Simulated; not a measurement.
```
Mg4V3N3O4
1.0
    3.00782    -0.00015     0.01225
    0.00033     3.00689    -0.07448
   -0.11964     0.49973    29.31470
Mg O N V
8 8 6 6
Cartesian
  0.32945   2.92121   3.08761
  1.84207   1.36272   1.00122
  0.31180   3.03021   7.34403
  1.82447   1.47225   5.25982
  0.29387   3.13930  11.60018
  1.80657   1.58120   9.51528
  0.27613   3.24829  15.85991
  1.78886   1.69044  13.77252
  1.83321   1.41787   3.13275
  0.33834   2.86909   0.95699
  1.81556   1.52671   7.38810
  0.32074   2.97579   5.21680
  1.79762   1.63582  11.64403
  0.30284   3.08475   9.47237
  1.77980   1.74230  15.90495
  0.28512   3.19393  13.72844
  1.75892   1.65960  20.12537
  0.26690   0.27111  18.06492
  1.74585   1.74696  24.12445
  0.24981   0.35727  22.12798
  1.73058   1.83360  28.18605
  0.23504   0.44440  26.12700
  0.25542   0.07122  20.08034
  1.77168   1.85571  18.17017
  0.24245   0.14009  24.12842
  1.75397   1.96371  22.12391
  0.22681   0.24809  28.08145
  1.73838   2.03377  26.17099
```

The first 16 atoms are the substrate (MgO-rs), the rest the film (VN-rs).

These are PBE (plane waves to 420 eV, PAW) values and carry that method's errors. Scalar-relativistic, without spin–orbit coupling; the runs are not spin-polarised; PBE gaps are too small against experiment. Its k-point mesh 10×10×1, Fermi–Dirac width 0.05 eV.

Task: Describe the bonding at the interfaces and give the barriers.

Result: A periodic stack without vacuum, rock-salt VN (0 0 1) on rock-salt MgO (0 0 1) (film strained to the substrate, started from cuts of the bulks and a machine-learned relaxation; slabs Mg8O8 and N6V6, both stoichiometric): substrate slab Mg8O8, film N6V6, surface cells [[1, 0], [1, 1]] and [[1, 0], [1, 1]], film strained by +3.3 and +3.3 %, outermost planes MgO/MgO and NV/NV as cut.
| Item | Value |
|---|---|
| interface area | 9.0 Å² |
| period | 29.32 Å |
| heights between the nearest atoms of the two slabs at the two interfaces | 2.13 and 2.13 Å |
| Mg–V contacts across the interfaces within 1.22 times the sum of covalent radii | 8, mean 3.11 Å |
| Mg–N contacts across the interfaces within 1.22 times the sum of covalent radii | 2, mean 2.13 Å |
| O–V contacts across the interfaces within 1.22 times the sum of covalent radii | 2, mean 2.27 Å |
| hole barrier (PBE) | 2.99 eV |
| electron barrier (PBE) | 1.47 eV |
